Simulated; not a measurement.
A zone-centre phonon calculation of NaBr (Fm-3m, 2 atoms in the cell) with the program.

Method: PBE (plane waves, PAW).

```yaml
crystal:
  lattice:
    - [0.00000, 2.97008, 2.97008]
    - [2.97008, 0.00000, 2.97008]
    - [2.97008, 2.97008, 0.00000]
  atoms:
    - { symbol: Na, position: [0.00000, 0.00000, 0.00000] }
    - { symbol: Br, position: [0.50000, 0.50000, 0.50000] }
```

Reference input (self-consistent single point, DFT, PBE, plane waves, default PAW files): basis.ecutwfc = 420 eV; kpoints.mp_grid.grid = 7 7 7; hamiltonian.xc = pbe; hamiltonian.pseudopotentials = {kind: paw} (the program's default PAW files); scf.occupations.method = fermi_dirac; scf.occupations.width = 0.02 eV. This run's input differs from it in these lines:

```diff
@@ -20,8 +20,9 @@
   occupations:
-    method: fermi_dirac
-    width: 0.02
-output:
-  forces: true
-  eigenvalues: true
-  stress: true
+    method: fixed
+  convergence:
+    dr2_threshold: 1.0e-05 eV
+phonons:
+  method: dfpt
+  dielectric: true
+  rigid_motions: translations
```

The program printed (abridged):

```
SCF iter   1: F=—  HF=-4272.755923 eV  |F-HF|=—  |Δ(HF+E_count)|=         —  Δρ=7.69e-4  dr2=5.63e-4  ethr=1.77e-3  ⟨swp⟩=5.0  Hψ=2438  notcnv=0  defer=77
all-band conjugate gradients solve this SCF's bands
preconditioner: auto → none
SCF iter   2: F=—  HF=-4272.756242 eV  |F-HF|=—  |Δ(HF+E_count)|=   3.19e-4  Δρ=9.57e-4  dr2=8.82e-4  ethr=3.52e-6  ⟨swp⟩=2.2  Hψ=1226  notcnv=0  defer=78
SCF iter   3: F=—  HF=-4272.756023 eV  |F-HF|=—  |Δ(HF+E_count)|=   2.19e-4  Δρ=5.24e-4  dr2=2.74e-4  ethr=3.52e-6  ⟨swp⟩=2.0  Hψ=610  notcnv=0  defer=78
SCF iter   4: F=—  HF=-4272.755953 eV  |F-HF|=—  |Δ(HF+E_count)|=   7.06e-5  Δρ=2.28e-4  dr2=5.29e-5  ethr=1.71e-6  ⟨swp⟩=2.0  Hψ=624  notcnv=0  defer=80
iter 5 did not close the SCF: its close was put off for the readings that it lacked (scf_convergence_deferred on its scf_iter line)
SCF iter   5: F=-4272.755934 eV  HF=-4272.755939 eV  |F-HF|=4.71e-6  |Δ(HF+E_count)|=   1.39e-5  Δρ=8.23e-5  dr2=6.92e-6  ethr=3.30e-7  ⟨swp⟩=2.2  Hψ=589  notcnv=0  defer=80
SCF iter   6: F=-4272.755936 eV  HF=-4272.755937 eV  |F-HF|=1.19e-6  |Δ(HF+E_count)|=   1.72e-6  Δρ=4.12e-5  dr2=1.71e-6  ethr=4.33e-8  ⟨swp⟩=12.6  Hψ=3792  notcnv=0
SCF 1 converged in 6 iterations: F = -4272.755936 eV  dr2 = 1.71e-6
DFPT response loops at Γ: preconditioner auto → none (the input reference at scf.mixing.eps_inf says where Resta's filter doesn't serve); β = 0.50 …
── the response to a field inside a basis, on 8×8×8 k-points: an SCF that follows is theirs, and a resumed run solves both again ──
Crystal: 2 atoms, lattice volume = 52.400 Å³
Bands: 9, of which v1, the nominal top of the filled ones, is band 8 counted from 1 (7 counted from 0)
k-points: 60 of 512 (irreducible under 12 space group operations)
Initial density: handed on by an earlier stage of this run
Initial wavefunctions: pseudopotential atomic-orbital guess (no wavefunctions were taken with the density)
Eigensolver: Dense (60 Hₖ)
   [... lines left out ...]
Free energy (F): -4272.755936 eV
Fermi energy:    1.568005 eV
   [... lines left out ...]
        205.92      1             1.6466
  optical modes at Γ + LO–TO along q̂ = [0.0000, 1.0000, 0.0000]:
      ω (cm⁻¹)  modes    IR ((D/Å)²/amu)
        138.45      2             3.2931
        205.92      1             1.6466
  optical modes at Γ + LO–TO along q̂ = [0.0000, 0.0000, 1.0000]:
      ω (cm⁻¹)  modes    IR ((D/Å)²/amu)
        138.45      2             3.2931
        205.92      1             1.6466
```

The first SCF converged in 6 iterations. A second one, for the response to a field, brought the total to 9.  The full log also holds: “iter 5 did not close the SCF: its close was put off for the readings that it lacked (scf_convergence_deferred on its scf_iter line)”.

Summary of the result:
| Property | Value |
|---|---|
| Free energy E − TS (on the zero of these files) | -4272.7559 eV |
| Top of the valence band (on the code's own zero) | 1.57 eV |
| Gap on the k-point mesh | 4.20 eV |
| Zone-centre frequencies (cm⁻¹; negative means imaginary) | 0, 0, 0, 138, 138, 138 |
| ε∞, with the response to the field solved on 8×8×8 k-points (xx, yy, zz) | 2.88, 2.88, 2.88 |
| Born charges from the same field response (mean of the diagonal, e) | Na 1.13, Br -1.13 |

The starting cell has typed, rounded lattice constants, without a prior relaxation at this level. Its lattice was rescaled by up to half a per cent. The frequencies listed for the zone centre hold no LO-TO term.

Keys are those of the program.
